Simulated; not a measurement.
Pressure series in SiO2

Consider SiO2 in the rutile structure (space group P4_2/mnm, No. 136).

```cif
data_O4Si2
_chemical_formula_sum 'Si2 O4'
_space_group_name_H-M_alt 'P 1'
_space_group_IT_number 1
_cell_length_a 4.18519
_cell_length_b 4.18519
_cell_length_c 2.66884
_cell_angle_alpha 90.000
_cell_angle_beta 90.000
_cell_angle_gamma 90.000
loop_
_space_group_symop_operation_xyz
  'x, y, z'
loop_
_atom_site_label
_atom_site_type_symbol
_atom_site_fract_x
_atom_site_fract_y
_atom_site_fract_z
_atom_site_occupancy
Si1 Si 0.00000 0.00000 0.00000 1
Si2 Si 0.50000 0.50000 0.50000 1
O1 O 0.30610 0.30610 0.00000 1
O2 O 0.80610 0.19390 0.50000 1
O3 O 0.19390 0.80610 0.50000 1
O4 O 0.69390 0.69390 0.00000 1
```

Cell and atoms are relaxed at each pressure.

Level of theory: r2SCAN (PAW, without spin-orbit coupling).

```json
[
 {"change": "base", "electron mass": "0.38 mₑ along c, 0.48 mₑ across (at Γ)", "band gap": "6.51 eV", "shortest interatomic distance": "1.760 Å"},
 {"change": "pressure −2 GPa", "electron mass": "0.37 mₑ along c, 0.48 mₑ across (at Γ)", "band gap": "6.41 eV", "shortest interatomic distance": "1.762 Å"},
 {"change": "pressure −1 GPa", "electron mass": "0.38 mₑ along c, 0.48 mₑ across (at Γ)", "band gap": "(withheld)", "shortest interatomic distance": "1.761 Å"},
 {"change": "pressure 3 GPa", "electron mass": "0.38 mₑ along c, 0.49 mₑ across (at Γ)", "band gap": "6.67 eV", "shortest interatomic distance": "1.757 Å"},
 {"change": "pressure 7 GPa", "electron mass": "0.39 mₑ along c, 0.50 mₑ across (at Γ)", "band gap": "6.87 eV", "shortest interatomic distance": "1.752 Å"},
 {"change": "pressure 15 GPa", "electron mass": "0.39 mₑ along c, 0.52 mₑ across (at Γ)", "band gap": "7.26 eV", "shortest interatomic distance": "1.744 Å"},
 {"change": "pressure 30 GPa", "electron mass": "0.26 mₑ along c, 0.84 mₑ across (at Γ)", "band gap": "7.83 eV", "shortest interatomic distance": "1.729 Å"},
 {"change": "pressure 50 GPa", "electron mass": "0.25 mₑ along c, 0.81 mₑ across (at Γ)", "band gap": "7.91 eV", "shortest interatomic distance": "1.708 Å"},
 {"change": "pressure 75 GPa", "electron mass": "0.25 mₑ along c, 0.79 mₑ across (at Γ)", "band gap": "7.98 eV", "shortest interatomic distance": "1.677 Å"},
 {"change": "pressure 100 GPa", "electron mass": "0.24 mₑ along c, 0.78 mₑ across (at Γ)", "band gap": "8.04 eV", "shortest interatomic distance": "1.651 Å"}
]
```

Problem. What belongs in the blanks?

Solution. 
- pressure −1 GPa, band gap: 6.46 eV

Load acts through the strain it causes; cell and atoms are relaxed under it. Masses are band curvatures over ±0.01 Å⁻¹ around the edge. Stability against distortions was not tested. Competing high-pressure phases were not computed.
